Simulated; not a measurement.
Start of a relaxation of (GaP)10/(GaAs)4 wurtzite (0001) superlattice on GaAs (GaP and GaAs held in this type, which need not be the stable form):

```xyz
28
Lattice="4.0496 0.0000 0.0000 -2.0248 3.5070 0.0000 0.0000 0.0000 44.3376" Properties=species:S:1:pos:R:3 pbc="T T T"
Ga     0.0000     2.3380     0.0000
P      0.0000     2.3380     2.3304
Ga     2.0248     1.1690     3.0989
P      2.0248     1.1690     5.4293
Ga     0.0000     2.3380     6.1979
P      0.0000     2.3380     8.5283
Ga     2.0248     1.1690     9.2968
P      2.0248     1.1690    11.6272
Ga     0.0000     2.3380    12.3957
P      0.0000     2.3380    14.7261
Ga     2.0248     1.1690    15.4947
P      2.0248     1.1690    17.8251
Ga     0.0000     2.3380    18.5936
P      0.0000     2.3380    20.9240
Ga     2.0248     1.1690    21.6925
P      2.0248     1.1690    24.0229
Ga     0.0000     2.3380    24.7915
P      0.0000     2.3380    27.1219
Ga     2.0248     1.1690    27.8904
P      2.0248     1.1690    30.2208
Ga     0.0000     2.3380    30.9893
As     0.0000     2.3380    33.4988
Ga     2.0248     1.1690    34.3264
As     2.0248     1.1690    36.8359
Ga     0.0000     2.3380    37.6635
As     0.0000     2.3380    40.1730
Ga     2.0248     1.1690    41.0005
As     2.0248     1.1690    43.5100
```

Calculation: PBE (plane waves to 420 eV, PAW). No spin–orbit coupling. Its k-point mesh 9×9×1, Fermi–Dirac width 0.01 eV.

Held fixed: cell quantities a, b, angles; free forces relaxed under 0.02 eV/Å.

Problem. What does it relax into, and how much energy is released?

Solution. The energy falls by 0.191 eV, and the end has space group P3m1, which the start had and the run cannot lower.

```xyz
28
Lattice="4.0496 0.0000 0.0000 -2.0248 3.5070 0.0000 0.0000 0.0000 44.8996" Properties=species:S:1:pos:R:3 pbc="T T T"
Ga     0.0000     2.3380    -0.0933
P      0.0000     2.3380     2.3065
Ga     2.0248     1.1690     3.0594
P      2.0248     1.1690     5.4623
Ga     0.0000     2.3380     6.2151
P      0.0000     2.3380     8.6181
Ga     2.0248     1.1690     9.3708
P      2.0248     1.1690    11.7737
Ga     0.0000     2.3380    12.5266
P      0.0000     2.3380    14.9296
Ga     2.0248     1.1690    15.6825
P      2.0248     1.1690    18.0855
Ga     0.0000     2.3380    18.8384
P      0.0000     2.3380    21.2414
Ga     2.0248     1.1690    21.9944
P      2.0248     1.1690    24.3974
Ga     0.0000     2.3380    25.1503
P      0.0000     2.3380    27.5533
Ga     2.0248     1.1690    28.3063
P      2.0248     1.1690    30.7101
Ga     0.0000     2.3380    31.4575
As     0.0000     2.3380    33.9546
Ga     2.0248     1.1690    34.7966
As     2.0248     1.1690    37.2904
Ga     0.0000     2.3380    38.1322
As     0.0000     2.3380    40.6255
Ga     2.0248     1.1690    41.4680
As     2.0248     1.1690    43.9596
```
